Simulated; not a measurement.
The structure below was relaxed with plane-wave PAW DFT at the r2SCAN level (unnamed code 500 eV), no SOC, at pressure 7 GPa.

Space group Fm-3m (No. 225); a = 6.122 Å, b = 6.122 Å, c = 6.122 Å, α = 90.00°, β = 90.00°, γ = 90.00°

```csv
atom,site,symmetry,x,y,z
Cl,4a,m-3m,0.0000,0.0000,0.0000
Rb,4b,m-3m,0.5000,0.5000,0.5000
```

Write out a cell with all atoms.


```xyz
8
Lattice="6.1219 0.0000 0.0000 0.0000 6.1219 0.0000 0.0000 0.0000 6.1219" Properties=species:S:1:pos:R:3 pbc="T T T"
Cl     0.0000     0.0000     0.0000
Rb     3.0609     0.0000     0.0000
Cl     0.0000     3.0609     3.0609
Rb     3.0609     3.0609     3.0609
Cl     3.0609     0.0000     3.0609
Rb     0.0000     0.0000     3.0609
Cl     3.0609     3.0609     0.0000
Rb     0.0000     3.0609     0.0000
```
This is the conventional cell.

Load acts through the strain it causes; cell and atoms are relaxed under it. Whether these cells are dynamically stable was not tested. No other phases were tried under pressure. The cell was made from RbCl in the rock salt structure (space group Fm-3m, No. 225) by this change: pressure 7 GPa.
